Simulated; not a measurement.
# By hand: formation energy of SiCF4 (Amm2) from the elements

We look at the formation energy of SiCF4 (Amm2) from the elements. Reaction: C (graphite) + Si (diamond) + 2 F2 (gas) → SiCF4 (Amm2). The sign is products less reactants. The value is per atom of the solid.

SiCF4 (Amm2), 6 atoms in the primitive cell, whose energy is used below; this is a structure built by hand that this text hasn't matched to a measured one. Conventional cell (A-centred, twice the primitive one): a = 3.274 Å, b = 10.015 Å, c = 5.468 Å, α = 90.00°, β = 90.00°, γ = 90.00°.

The program with PAW potentials; structures come from PBE+D3(BJ) relaxations, nuclei static, no net charge. The program runs with its default PAW set. Other levels take these structures. The lattices are those relaxed with PBE+D3(BJ), so at other levels the solids can be strained, which adds to the spread. A dispersion term (D3(BJ), or D4 for r2SCAN) was computed beside these levels and is taken off wherever the name lacks it.

Total energies of the cells in eV, at zero smearing width. They compare only within one column; the weights balance every element.

| cell | atoms | weight | PBE | RPBE |
|---|---|---|---|---|
| SiCF4 (Amm2) | 6 | +4 | -4120.48949 | -4133.36439 |
| C (graphite) | 4 | −1 | -1003.71719 | -1008.87576 |
| Si (diamond) | 2 | −2 | -1271.61126 | -1277.78502 |
| F2 (gas) | 2 | −8 | -1611.18697 | -1615.58668 |

PBE: 4 × (-4120.48949) − (-1003.71719) − 2 × (-1271.61126) − 8 × (-1611.18697) = -45.523 eV; dividing by 24 atoms gives -1.90 eV/atom.

RPBE: 4 × (-4133.36439) − (-1008.87576) − 2 × (-1277.78502) − 8 × (-1615.58668) = -44.318 eV; dividing by 24 atoms gives -1.85 eV/atom.

What follows from the PBE value: A formula unit of SiCF4 has 6 atoms, so it forms with -1.8968 × 6 = -11.381 eV, or -1098.1 kJ/mol at 96.485 kJ/mol per eV.
